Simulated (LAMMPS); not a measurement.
MD from the melt across the composition of Au (fcc) with a share x of Au sites Pd; each row has its own temperature.

All values are model results, not measurements: classical MD, pair style eam, the elements' _u3.eam files (universal-3 set of Foiles, Baskes and Daw) (LAMMPS).

```tsv
x	volume	state	enthalpy	self-diffusion coefficient of Au (not corrected for cell size)	T (K)
0.25	18.018 ± 0.003 Å³/atom	liquid	-3.4415 ± 0.0004 eV/atom	(2.79 ± 0.05) × 10^-5 cm²/s	1390
0.5	17.412 ± 0.003 Å³/atom	liquid	-3.4102 ± 0.0006 eV/atom	(3.11 ± 0.06) × 10^-5 cm²/s	1500
0.75	16.866 ± 0.002 Å³/atom	liquid	-3.3558 ± 0.0004 eV/atom	(3.50 ± 0.08) × 10^-5 cm²/s	1620
```

Caution: a run this short can hold a crystal over, or a liquid under, the potential's own melting point, which these runs don't give.

States go by the mean squared displacement: a species diffuses where it passes 1.5 Å², still rises and gives D over 1e-6 cm²/s; a crystal has left its structure where atoms lie 0.35 Å off their sites on average or a cubic box changes its shape by 3 %, or the axial ratios of another lie 8 % off the starting cell's, which the potential's own relaxation can also do.

Errors of D are the spread over four groups of atoms in one short run; a floor of about 5 %, a picked value, is safer.

Errors shown are sampling errors alone.
